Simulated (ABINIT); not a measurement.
ABINIT 10.0.3, DFT, PBE, plane waves, JTH v2.0 PBE PAW: wurtzite ZnO (Zn4O4), 8 atoms. Basis and mesh were picked for this test and aren't claimed converged.

```text
pseudos "Zn.GGA_PBE-JTH.xml, O.GGA_PBE-JTH.xml"
acell 3*1.0 Angstrom
rprim
   6.5000000000    0.0000000000    0.0000000000
  -1.6250000000    2.8145830000    0.0000000000
   0.0000000000    0.0000000000    5.2070000000
natom 8
ntypat 2
znucl 30 8
typat
1 1 1 1 2 2 2 2
xred
   0.0000000000    0.0000000000    0.0000000000
   0.1666670000    0.6666670000    0.5000000000
   0.5000000000    0.0000000000    0.0000000000
   0.6666670000    0.6666670000    0.5000000000
   0.1666670000    0.6666670000    0.1201420000
   0.0000000000    0.0000000000    0.6201420000
   0.6666670000    0.6666670000    0.1201420000
   0.5000000000    0.0000000000    0.6201420000
ecut 22.0
pawecutdg 44.0
pawovlp -1
nband 40
ngkpt 6 6 6
nshiftk 1
shiftk 0 0 0
nstep 100
tolvrs 1e-09
chkprim 0
chksymtnons 0
chksymbreak 0
occopt 7
tsmear 0.002
diemac 12
prtwf 0
prtden 0
prteig 0
prtebands 0
timopt -2
paral_kgb 1
np_spkpt 4
npband 8
npfft 2
bandpp 1
wfoptalg 14
```

```bash
OMP_NUM_THREADS=1 mpirun -np 64 abinit run.abi
```

The program reports k-points after symmetry: 64, bands: 40, symmetry operations: 8.

It runs on a single node (AMD EPYC (Zen 5), 96 cores on 1 socket, no SMT, 12 L3 cache groups).

On 64 ranks this takes 13 s. Each time is the median wall time of two to five repeats, run one at a time on the otherwise empty machine; start-up is included. Unless noted, each process is bound to its own block of adjacent cores. The times hold for this build (conda-forge: MPICH, OpenBLAS, FFTW3, no OpenMP, no ScaLAPACK). Scratch files lie in a memory file system.

Make this run faster without changing its result beyond 1.0 meV/atom in energy, 10 meV/Å in forces (largest component), 0.050 GPa in pressure. Keep to 64 cores.

Several could match; the one computed here: going from npband = 8, npfft = 2 to npband = 4, npfft = 4, one of the fastest of the measured ones that keep the result.

```diff
-npband 8
-npfft 2
+npband 4
+npfft 4
```

Time: 13 s to 9.6 s (1.3× as fast). The largest move is in solving the bands at each k-point (vtowfk): 8.5 s to 6.6 s. What the program resolved moves too: npband from 8 to 4, npfft from 2 to 4, FFT grid from 60×30×48 to 64×32×48. These two results differ by: energy under 0.001 meV/atom, forces (largest component) 0.0012 meV/Å, pressure under 0.001 GPa. Others tried: np_spkpt = 8, npband = 2, npfft = 4, bandpp = 1, wfoptalg = 14 (9.4 s); np_spkpt = 16, npband = 1, npfft = 4, bandpp = 1, wfoptalg = 14 (9.6 s); np_spkpt = 64, npband = 1, npfft = 1, bandpp = 40, wfoptalg = 114 (10 s); np_spkpt = 8, npband = 8, npfft = 1, bandpp = 1, wfoptalg = 114 (12 s); np_spkpt = 8, npband = 4, npfft = 2, bandpp = 1, wfoptalg = 14 (12 s); np_spkpt = 16, npband = 2, npfft = 2, bandpp = 1, wfoptalg = 14 (12 s); np_spkpt = 32, npband = 1, npfft = 2, bandpp = 1, wfoptalg = 14 (13 s).
